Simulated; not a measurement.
Terminations of the (111) surface of fcc Ag, measured from the surface 'clean 1x1'. Atoms come from or go to: Ag: fcc Ag, Co: hcp Co, ferromagnetic, Ga: alpha gallium, Ge: germanium, In: tetragonal indium, Os: hcp Os, Pd: fcc Pd, Pt: fcc Pt, Re: hcp Re, S: ⅛ S8(g). ΔE is the energy of forming the row's surface from that one (negative: more stable at these reservoirs); the vacuum level's shift is aligned on the shared bottom. No zero-point or thermal terms. These are constructed structures in small cells; real faces may alloy, dewet or reconstruct in larger ones, and not all known structures of the face are among them. Slabs of about 12 Å, Fermi-Dirac smearing of 0.1 eV. Bottom of the slabs: a bare face, its two planes held. Relaxed from the named starts with such symmetry as they have, on meshes of like density; energies extrapolated to zero smearing; spin only where a row says so; no spin-orbit coupling, no U. Brackets mark spin-polarised runs, whose order is one that fits the cell. A dash marks a value that is undefined for that row (no clear gap, or no work function of a gapped slab) or was not read reliably on its mesh.

These are PBE (plane waves to 420 eV, PAW) values and carry that method's errors.

```
surface                                                                               atoms added per 1x1  ΔE per 1x1 (eV)  shift of the vacuum level (eV)  work function (eV)
-----------------------------------------------------------------------------------  --------------------  ---------------  ------------------------------  ------------------
a pseudomorphic layer of Co in the other hollow [spin, 1.8 μB a cell]                               +1 Co             1.55                            0.32                4.75
(√3x√3)R30° surface alloy, In on one Ag site of the top plane                        -0.333 Ag, +0.333 In            -0.18                           -0.09                4.32
(√3x√3)R30° layer of S, one a cell, on the site that continues the host's stacking               +0.333 S            -0.18                            1.51                5.92
one added row of Ag in 3                                                                        +0.333 Ag                ?                           -0.31                4.12
a layer of Ge in place of the second plane                                                   -1 Ag, +1 Ge                ?                            0.32                4.71
one row in 2 of the top plane missing                                                             -0.5 Ag             0.18                           -0.42                4.00
a pseudomorphic layer of Os in the host's stacking                                                  +1 Os             2.39                            1.32                5.76
a pseudomorphic layer of Pd in the host's stacking                                                  +1 Pd             0.19                            0.76                5.17
a pseudomorphic layer of Pt in the host's stacking                                                  +1 Pt             0.30                            1.32                5.74
(√3x√3)R30° layer of Ga, one a cell, on the site that continues the host's stacking             +0.333 Ga                ?                           -0.50                3.95
a layer of Re in place of the second plane                                                   -1 Ag, +1 Re             1.82                           -0.03                4.38
(√3x√3)R30° surface alloy, Pt on one Ag site of the top plane                        -0.333 Ag, +0.333 Pt             0.07                            0.33                4.77
```

Problem. Fill in the missing entries.

Solution. 
- one added row of Ag in 3, ΔE per 1x1 (eV): 0.11
- a layer of Ge in place of the second plane, ΔE per 1x1 (eV): 0.35
- (√3x√3)R30° layer of Ga, one a cell, on the site that continues the host's stacking, ΔE per 1x1 (eV): 0.09
